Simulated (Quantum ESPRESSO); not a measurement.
Band structure of a (101) slab of SnO2 (cut from a parent of space group no. 136; 18 atoms in the cell).

```
CELL_PARAMETERS angstrom
      4.69335     0.00000     0.00000
      0.00000     5.65767     0.00000
      0.00000     0.00000    18.94980
ATOMIC_POSITIONS crystal
  Sn 0.50000 0.59144 0.35959
  Sn 0.00000 0.09144 0.35959
  Sn 0.50000 0.90328 0.50000
  Sn 0.00000 0.40327 0.50000
  Sn 0.50000 0.21511 0.64041
  Sn 0.00000 0.71511 0.64041
  O  0.80597 0.80199 0.31663
  O  0.19403 0.38088 0.40255
  O  0.69403 0.30199 0.31663
  O  0.30597 0.88088 0.40255
  O  0.80597 0.11383 0.45704
  O  0.19403 0.69272 0.54296
  O  0.69403 0.61383 0.45704
  O  0.30597 0.19272 0.54296
  O  0.80597 0.42567 0.59745
  O  0.19403 0.00456 0.68337
  O  0.69403 0.92567 0.59745
  O  0.30597 0.50456 0.68337
```

Level of theory: PBE, GBRV 1.5 ultrasoft (PBE) pseudopotentials (plane waves; Quantum ESPRESSO).

Settings: ecutwfc = 40 Ry; ecutrho = 200 Ry; occupations = smearing; smearing = cold; degauss = 0.0036749 Ry; potentials = {Sn: sn_pbe_v1.4.uspp.F.UPF, O: o_pbe_v1.2.uspp.F.UPF}; K_POINTS = automatic 4 3 1 0 0 0; nbnd = 84; conv_thr = 1e-10 Ry; mixing_beta = 0.2.

The starting cell comes from a database of computed structures (which also holds hypothetical and non-ambient phases and stackings), without a prior relaxation at this level. The slab is cut from that crystal, and its faces are unrelaxed. Its lattice was rescaled in the plane by a random factor within 2.5 % of one. Spin polarisation is off, though cut faces can carry moments; a gap of a slab can lie between surface states.

Problem. Predict the gap along the standard path and the places of the band edges.

Solution. The gap along the path is 0.41 eV, direct at Γ to within 0.01 eV.

Levels in eV from the top of the valence band on the SCF mesh, bands 75 to 82:
| point | 75 | 76 | 77 | 78 | 79 | 80 | 81 | 82 |
|---|---|---|---|---|---|---|---|---|
| Γ | -0.52 | -0.47 | -0.01 | 0.00 | 0.41 | 1.02 | 3.94 | 3.98 |
| X | -0.40 | -0.40 | -0.13 | -0.13 | 2.08 | 2.08 | 3.18 | 3.18 |
| S | -0.51 | -0.51 | -0.50 | -0.50 | 3.05 | 3.05 | 3.08 | 3.08 |
| Y | -0.50 | -0.50 | -0.45 | -0.45 | 2.41 | 2.41 | 2.52 | 2.52 |
